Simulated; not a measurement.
Worked calculations on one periodic cell of amorphous IGZO (In15Ga15Zn15O60): In15Ga15Zn15O60, 105 atoms, volume 1361.7 Å³, made by a melt-quench on the CHGNet potential and relaxed with DFT. O atoms were pushed apart under 1.9 Å during the dynamics, to hinder bonds among them. It is a model cell: composition and starting density were chosen by hand, and all elements were melted together. Cycles of charging were run to anneal it. Calculation: PBE, scalar-relativistic without spin-orbit coupling (plane waves to 420 eV, PAW). Sampling: a 2×2×2 Γ-centred mesh; Fermi-Dirac width 0.02 eV; no spin polarisation. Its volume was relaxed, its shape was free, and it stands at a mean pressure of 0.1 GPa with stress components up to 0.1 GPa; the relaxation ran on the zone centre alone. Its density went from a set 5.71 to 5.74 g/cm³. The cell is small and was quenched far faster than a real film, so it is one sample of the glass.

### Question
Count formal charges (In +3, Ga +3, Zn +2, O -2). What does the count lead one to expect at the Fermi level, and what does the calculation give?

### Answer
15 × (+3) + 15 × (+3) + 15 × (+2) + 60 × (-2) = 0. The charges balance, so the anion-derived valence states can be full and a gap can open. On this mesh the highest filled and lowest empty level lie 0.79 eV apart, the PBE gap of this cell, with a localised state at one edge or both.

The cell was scaled and its atoms relaxed again at each volume (the zone centre alone): 1320.8 Å³, 2.95 GPa; 1361.7 Å³, 0.00 GPa; 1402.5 Å³, -2.51 GPa.

### Question
Estimate the bulk modulus over this range from B = −dP/d ln V.

### Answer
Between the ends: −(-2.51 − 2.95) / ln(1402.5/1320.8) = 91 GPa, a mean over the range at 0 K with the atoms relaxed.
